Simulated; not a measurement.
# Effective masses and thermopower of AlAs under load (space group F-43m)

```
CELL_PARAMETERS angstrom
      0.00000     2.78434     2.78434
      2.78434     0.00000     2.78434
      2.78434     2.78434     0.00000
ATOMIC_POSITIONS crystal
  Al 0.00000 0.00000 0.00000
  As 0.75000 0.75000 0.75000
```

Calculation: r2SCAN with spin-orbit coupling, rigid bands (plane waves, PAW). Condition of this run: hydrostatic pressure 5 GPa (the target of the relaxation). How the cell was made: cell and atoms relaxed with r2SCAN, then loaded as said.

```
Quantity                                                                                                                                                      Result
---------------------------------------------------------------------------------------------------------------------------------------  ---------------------------
band gap                                                                                                                                                     1.62 eV
electron conductivity mass (300 K, dilute)                                                                                                                   0.32 mₑ
hole conductivity mass (300 K, dilute)                                                                                                                       0.58 mₑ
effective density of states N_c (300 K)                                                                                                                  1.6e19 cm⁻³
effective density of states N_v (300 K)                                                                                                                  2.4e19 cm⁻³
density-of-states mass, electrons                                                                                                                            0.75 mₑ
density-of-states mass, holes                                                                                                                                0.96 mₑ
Seebeck coefficient, n-type 1e19 cm⁻³, 300 K                                                                                                               -258 μV/K
best n-type power factor at 300 K for τ = 10 fs (best axis; densities from 1e16 to 1e21 cm⁻³ tried, whether or not they can be reached)  7.8 μW/(cm·K²) at 3e19 cm⁻³
Seebeck coefficient, p-type 1e19 cm⁻³, 300 K                                                                                                                304 μV/K
```

Rigid bands; masses and Seebeck coefficients take one relaxation time τ for all states and one kind of carrier; polarons and phonon drag are left out.
